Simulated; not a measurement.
For antifluorite Na2Te, PBEsol (PAW) gives:

| Property | Value |
|---|---|
| lattice constant a | 7.247 Å |
| bulk modulus | 20.2 GPa |
| cohesive energy | 2.61 eV/atom |
| band gap | 2.02 eV |
| enthalpy of formation | -0.903 eV/atom |

Question: What does HSE06 (plane waves, PAW) give for the same quantities?

Answer: 
- lattice constant a: 7.287 Å (increases by 0.6 %)
- bulk modulus: 20.3 GPa (stays essentially unchanged)
- cohesive energy: 2.49 eV/atom (drops by 0.12 eV/atom)
- band gap: 2.87 eV (increases by 0.85 eV)
- formation enthalpy: -1.063 eV/atom (moves by -0.160 eV/atom)

For comparison: formation enthalpy -1.156 ± 0.09 eV/atom (measured, 298 K, copied from a table, unchecked, no zero-point or thermal correction; as tabulated in Wang et al. (2021), doi:10.1038/s41598-021-94550-5).

Changes are worked out from the printed values.

Unless a cell is named, each level is at its own relaxed cell (PBEsol 31.72, HSE06 32.25 Å³/atom).

Levels without +SOC leave out spin–orbit coupling, which shifts energies and cells of such heavy elements.

Spin–orbit coupling is included only where a level's name says +SOC; with heavier elements it mostly lowers gaps and can invert bands. Density-functional gaps are differences of (generalised) Kohn–Sham levels.

The program's density-functional and Hartree–Fock values are scalar-relativistic unless marked +SOC, with PAW data made under PBE.
